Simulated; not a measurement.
Worked example: self-consistent single point of LiMn₂F₆ (P4_2/mnm, 18 atoms in the cell) in the unnamed code.

Method: LDA (PW92), default PAW files made with PBE (plane waves; the unnamed code).

The change in words: lattice scaled by 1.015. Reference geometry:
```yaml
crystal:
  lattice:
    - [4.74525, 0.00000, 0.00000]
    - [0.00000, 4.74525, 0.00000]
    - [0.00000, 0.00000, 9.62002]
  atoms:
    - { symbol: Li, position: [0.00000, 0.00000, 0.00000] }
    - { symbol: Li, position: [0.50000, 0.50000, 0.50000] }
    - { symbol: Mn, position: [0.50000, 0.50000, 0.16592], spin: 4.0 }
    - { symbol: Mn, position: [0.50000, 0.50000, 0.83408], spin: 4.0 }
    - { symbol: Mn, position: [0.00000, 0.00000, 0.66592], spin: 4.0 }
    - { symbol: Mn, position: [0.00000, 0.00000, 0.33408], spin: 4.0 }
    - { symbol: F, position: [0.30326, 0.69674, 0.00000] }
    - { symbol: F, position: [0.69674, 0.30326, 0.00000] }
    - { symbol: F, position: [0.80326, 0.80326, 0.50000] }
    - { symbol: F, position: [0.19674, 0.19674, 0.50000] }
    - { symbol: F, position: [0.20261, 0.20261, 0.16733] }
    - { symbol: F, position: [0.79739, 0.79739, 0.83267] }
    - { symbol: F, position: [0.29739, 0.70261, 0.66733] }
    - { symbol: F, position: [0.70261, 0.29739, 0.33267] }
    - { symbol: F, position: [0.79739, 0.79739, 0.16733] }
    - { symbol: F, position: [0.20261, 0.20261, 0.83267] }
    - { symbol: F, position: [0.70261, 0.29739, 0.66733] }
    - { symbol: F, position: [0.29739, 0.70261, 0.33267] }
```
(The spins are starting values, not results.)

Reference input (self-consistent single point, DFT, LDA (PW92), plane waves, default PAW files made with PBE): basis.ecutwfc = 420 eV; kpoints.mp_grid.grid = 6 6 3; hamiltonian.xc = lda; hamiltonian.pseudopotentials = {kind: paw} (the program's default PAW files); magnetization.spin_polarized = true; scf.occupations.method = cold; scf.occupations.width = 0.2 eV. This run's input differs from it in these lines:

```diff
@@ -3,5 +3,5 @@
   lattice:
-    - [4.745247, 0.000000, 0.000000]
-    - [0.000000, 4.745247, 0.000000]
-    - [0.000000, 0.000000, 9.620018]
+    - [4.816426, 0.000000, 0.000000]
+    - [0.000000, 4.816426, 0.000000]
+    - [0.000000, 0.000000, 9.764318]
   atoms:
```

The program printed (abridged):

```
SCF iter   1: F=—  HF=-25325.506536 eV  |F-HF|=—  |Δ(HF+E_count)|=         —  Δρ=2.54e-1 (↑1.48e-1 ↓2.54e-1)  dr2=3.48e2  dr2_m=8.98e0  M=9.856 μB ∫|m|=10.447 μB  β_m=0.30  ethr=3.10e-3  ⟨swp⟩=5.1  Hψ=14919  notcnv=0  defer=229
Mixer restart at iter 1: flushing history
all-band conjugate gradients solve this SCF's bands
preconditioner: auto → Kerker (q_TF=auto, 2.547 Å⁻¹)
   [... lines left out ...]
SCF iter  15: F=—  HF=-25301.910117 eV  |F-HF|=—  |Δ(HF+E_count)|=   4.27e-7  S|Δr|=    0.00e0  Δρ=7.32e-6 (↑7.28e-6 ↓7.32e-6)  dr2=5.50e-7  dr2_m=8.25e-9  M=18.000 μB ∫|m|=18.058 μB  β_m=0.79  ethr=2.09e-9  ⟨swp⟩=2.0  Hψ=5575  notcnv=0  defer=471
SCF iter  16: F=-25301.910117 eV  HF=-25301.910117 eV  |F-HF|=2.43e-9  |Δ(HF+E_count)|=   2.19e-8  S|Δr|=    0.00e0  Δρ=2.19e-6 (↑1.58e-6 ↓2.19e-6)  dr2=4.00e-8  dr2_m=1.67e-9  M=18.000 μB ∫|m|=18.058 μB  ethr=6.67e-11  ⟨swp⟩=11.3  Hψ=20353  notcnv=0
SCF 1 converged in 16 iterations: F = -25301.910117 eV  dr2 = 4.00e-8
Stability not checked (fill_not_monotonic)
Magnetization: 18.0000 μB (84.0000 up, 66.0000 down)
Absolute magnetization: 18.0633 μB (∫|ρ↑−ρ↓|, with the PAW one-centre terms)
Spin contamination: 0.0940 ħ² per cell (⟨S²⟩ above its minimum at these occupations)
Per-site moments (μB) at R_I (Å): [(0.002748546080785988, 0.8520772567793365), (0.002748546080786081, 0.8520772567793365), (3.7458803220033183, 0.835603469439755), (3.7458803220033197, 0.835603469439755), (3.745880322003322, 0.835603469439755), [...]
Free energy (F): -25301.910117 eV
Internal energy: -25301.927646 eV  (E = F + TS)
   [... lines left out ...]
Fermi energy:    4.105774 eV
   [... lines left out ...]
  atom  18  F     -0.25744467     0.25744467    -0.66406358
--- Stress (GPa, compression-positive) ---
      -13.586744       0.000000       0.000000
        0.000000     -13.586744       0.000000
        0.000000       0.000000     -15.340952
  P = ⅓ Tr σ = -14.1715 GPa (-141.715 kbar)
  The stress holds the Pulay correction. Without it, at fixed plane waves, as pw.x and ABINIT print it: P = -15.0839 GPa
```

The run converged in 16 iterations. Against the reference run the free energy goes up by 44.0 meV/atom, the pressure goes from -11.31 to -14.17 GPa, the largest force goes from 0.619 to 0.857 eV/Å and the size of the net moment stays at 1.00 μB/atom.

The starting cell comes from a database of computed structures (which also holds hypothetical and non-ambient phases and stackings), without a prior relaxation at this level. Its lattice was rescaled by a random factor within 2.5 % of one. For this run, on top of that: lattice scaled by 1.015. The magnetic order is the one reached from the typed start; others were not searched systematically. The unnamed code's pressure includes its estimate of the finite-basis (Pulay) stress. Without the estimate this run gives -15.08 GPa.

Cost on one core of a shared machine: roughly 40 s.

Keys are those of the unnamed code.
